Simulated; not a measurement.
Starting geometry of a relaxation of a model of amorphous Zr20O45Ta2, as a machine-learned potential (CHGNet) left it. It is a model cell: composition and starting density were chosen by hand, and all elements were melted together.

```yaml
crystal:
  lattice:
    - [9.52482, 0.00000, 0.00000]
    - [0.00000, 9.52482, 0.00000]
    - [0.00000, 0.00000, 9.52482]
  atoms:
    - { symbol: Zr, position: [0.80035, 0.43380, 0.63773] }
    - { symbol: Zr, position: [0.91683, 0.38849, 0.05082] }
    - { symbol: Zr, position: [0.77826, 0.94328, 0.29355] }
    - { symbol: Zr, position: [0.54373, 0.62761, 0.31848] }
    - { symbol: Zr, position: [0.02526, 0.06850, 0.53270] }
    - { symbol: Zr, position: [0.15374, 0.77683, 0.25857] }
    - { symbol: Zr, position: [0.11949, 0.34859, 0.76221] }
    - { symbol: Zr, position: [0.86070, 0.80542, 0.98842] }
    - { symbol: Zr, position: [0.42525, 0.99051, 0.33093] }
    - { symbol: Zr, position: [0.26928, 0.57933, 0.99566] }
    - { symbol: Zr, position: [0.55583, 0.28910, 0.44301] }
    - { symbol: Zr, position: [0.60842, 0.55471, 0.97672] }
    - { symbol: Zr, position: [0.75645, 0.15095, 0.82198] }
    - { symbol: Zr, position: [0.51634, 0.88257, 0.95526] }
    - { symbol: Zr, position: [0.52022, 0.24365, 0.09986] }
    - { symbol: Zr, position: [0.41799, 0.55199, 0.67606] }
    - { symbol: Zr, position: [0.17735, 0.46124, 0.40336] }
    - { symbol: Zr, position: [0.70002, 0.81943, 0.60905] }
    - { symbol: Zr, position: [0.41514, 0.13964, 0.71997] }
    - { symbol: Zr, position: [0.13593, 0.95252, 0.87750] }
    - { symbol: O, position: [0.37497, 0.78142, 0.32768] }
    - { symbol: O, position: [0.19547, 0.98629, 0.33355] }
    - { symbol: O, position: [0.71937, 0.72919, 0.31147] }
    - { symbol: O, position: [0.44652, 0.00913, 0.11685] }
    - { symbol: O, position: [0.32814, 0.22468, 0.22732] }
    - { symbol: O, position: [0.33991, 0.34679, 0.71183] }
    - { symbol: O, position: [0.34886, 0.95727, 0.82970] }
    - { symbol: O, position: [0.90084, 0.34719, 0.83019] }
    - { symbol: O, position: [0.88472, 0.19173, 0.62779] }
    - { symbol: O, position: [0.11929, 0.09289, 0.04984] }
    - { symbol: O, position: [0.42524, 0.42526, 0.99056] }
    - { symbol: O, position: [0.82957, 0.57772, 0.03701] }
    - { symbol: O, position: [0.95345, 0.83531, 0.18365] }
    - { symbol: O, position: [0.94655, 0.09298, 0.31979] }
    - { symbol: O, position: [0.60536, 0.92743, 0.43896] }
    - { symbol: O, position: [0.03164, 0.35056, 0.23186] }
    - { symbol: O, position: [0.55370, 0.66880, 0.55134] }
    - { symbol: O, position: [0.61841, 0.24377, 0.64611] }
    - { symbol: O, position: [0.03133, 0.45638, 0.59287] }
    - { symbol: O, position: [0.74865, 0.25530, 0.02900] }
    - { symbol: O, position: [0.62453, 0.97315, 0.74379] }
    - { symbol: O, position: [0.63212, 0.48710, 0.76801] }
    - { symbol: O, position: [0.25458, 0.61953, 0.55250] }
    - { symbol: O, position: [0.05480, 0.66306, 0.41711] }
    - { symbol: O, position: [0.12457, 0.40350, 0.97241] }
    - { symbol: O, position: [0.14462, 0.24388, 0.44828] }
    - { symbol: O, position: [0.12027, 0.88134, 0.62881] }
    - { symbol: O, position: [0.53837, 0.15954, 0.90187] }
    - { symbol: O, position: [0.01504, 0.76674, 0.84016] }
    - { symbol: O, position: [0.40783, 0.44597, 0.43097] }
    - { symbol: O, position: [0.18479, 0.57259, 0.78457] }
    - { symbol: O, position: [0.42736, 0.67173, 0.85448] }
    - { symbol: O, position: [0.71775, 0.42811, 0.44919] }
    - { symbol: O, position: [0.86445, 0.91526, 0.50614] }
    - { symbol: O, position: [0.68504, 0.74904, 0.87520] }
    - { symbol: O, position: [0.61191, 0.15227, 0.28628] }
    - { symbol: O, position: [0.85861, 0.65258, 0.63773] }
    - { symbol: O, position: [0.70848, 0.93446, 0.08115] }
    - { symbol: O, position: [0.16426, 0.13541, 0.73674] }
    - { symbol: O, position: [0.20846, 0.79146, 0.03951] }
    - { symbol: O, position: [0.59150, 0.44570, 0.19018] }
    - { symbol: O, position: [0.41248, 0.12045, 0.50943] }
    - { symbol: O, position: [0.21942, 0.56688, 0.21141] }
    - { symbol: O, position: [0.50292, 0.69988, 0.09777] }
    - { symbol: O, position: [0.90396, 0.00605, 0.87414] }
    - { symbol: Ta, position: [0.06895, 0.68516, 0.63876] }
    - { symbol: Ta, position: [0.13046, 0.16706, 0.23418] }
```

All values below come from PBE, scalar-relativistic without spin-orbit coupling (plane waves to 420 eV, PAW). Sampling: the zone centre alone; Fermi-Dirac width 0.02 eV; no spin polarisation. The cell may change its volume and shape.

Cut-offs for bonds: Zr-Zr 3.41 Å, Zr-O 2.78 Å, Zr-Ta 3.27 Å, O-O 1.58 Å, O-Ta 2.60 Å, Ta-Ta 3.12 Å. Two cations that share two anions don't count as bonded, nor two that share one unless they lie closer than Zr-Zr 3.32 Å, Zr-Ta 3.18 Å, Ta-Ta 3.04 Å.

Task: What does the relaxation do?

Result: The energy falls by 11 meV/atom in 18 steps, and the largest force component goes from 0.56 to 0.023 eV/Å. The calculation finished and met its thresholds. The volume changes by -2.8 %, to 839.8 Å³ (the energy change holds a step of up to some meV/atom where a fresh plane-wave basis is taken at the new cell). Stress components of up to 0.0 GPa stay. Mean coordination at one set of cut-offs (metal atoms count anions alone where O, N, F or Cl are present): Zr 6.60 to 6.75, O 3.22 to 3.29, Ta 6.50 to 6.50.

Task: Which 12 atoms move most, and how (Å, apart from the cell's own change and a common shift)?

Result: 
```tsv
atom	dx	dy	dz
O61	-0.21	-0.23	0.31
O40	-0.21	0.31	-0.10
Zr11	0.05	0.04	-0.16
O50	-0.03	-0.03	0.16
O53	-0.02	0.15	0.00
Zr12	0.05	-0.09	-0.10
O23	0.02	-0.02	-0.13
O56	0.02	-0.12	-0.06
O64	0.02	-0.13	0.00
Zr7	0.06	0.02	0.11
Zr15	-0.05	-0.10	-0.02
O45	0.01	0.10	0.05
```
